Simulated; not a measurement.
Zr interstitial in beta Si3N4 (the name describes the start): one set of geometries, relaxed with PBE, evaluated (PAW, plane waves to 420 eV, 500 eV under r2SCAN) with PBE, r2SCAN.

Cell and caveats: 84-site cell; 2×2×2 shifted k-points; start: void with 6N6Si nearest; charged states image-corrected; corrections reach 1.7 eV, so highly charged states may be off by several tenths; relaxed from one start, so a lower configuration may exist; flagged in the runs: a doubtful potential alignment, a host whose relaxation on this sampling wasn't shown to rest.

```tsv
quantity	PBE	r2SCAN
host gap (eV)	4.25	(withheld)
ε(+2/+1) above the VBM (eV)	2.19	not settled
ε(+1/0) above the VBM (eV)	2.90	not settled
neutral formation energy against hcp Zr (eV)	5.17	(withheld)
```

Question: Given the lower rungs, what does r2SCAN give?

Answer: 
- host gap (eV), r2SCAN: 4.90
- neutral formation energy against hcp Zr (eV), r2SCAN: 5.20

The program is a code for electronic structure.
